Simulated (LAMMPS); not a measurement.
MD of TiO2 (rutile) at zero pressure, 576 atoms, as a crystal; each row is its own run.

Computed with classical MD, Buckingham potential of Woodley, Battle, Gale and Catlow, Phys. Chem. Chem. Phys. 1, 2535 (1999), used with rigid ions (no shells), PPPM sums, short-range terms cut at 10 Å, modified for these runs by an r^-4 repulsive force inside the short-range force's maximum (LAMMPS).

| T (K) | enthalpy (eV/atom) |
|---|---|
| 200 | -40.179 |
| 940 | -39.985 |
| 1260 | -39.899 |
| 1580 | -39.815 |
| 1890 | -39.730 |

### Question
Fit a straight line, y = a + b x, to these rows (x is the first column, y the second) and predict the run at x = 300.

### Answer
Least squares gives a = -40.233 and b = 0.0002653. At x = 300 the fit predicts -40.153 eV/atom. The run itself gave -40.1536 ± 0.0003 eV/atom, so the two agree to within the rounding of the table.

Caution: the potential ionic pair potential woodley1999 is fitted for structure prediction of static crystals.

Caution (rows 940; 1260; 1580; 1890): a run this short can hold a crystal over, or a liquid under, the potential's own melting point, which these runs don't give.
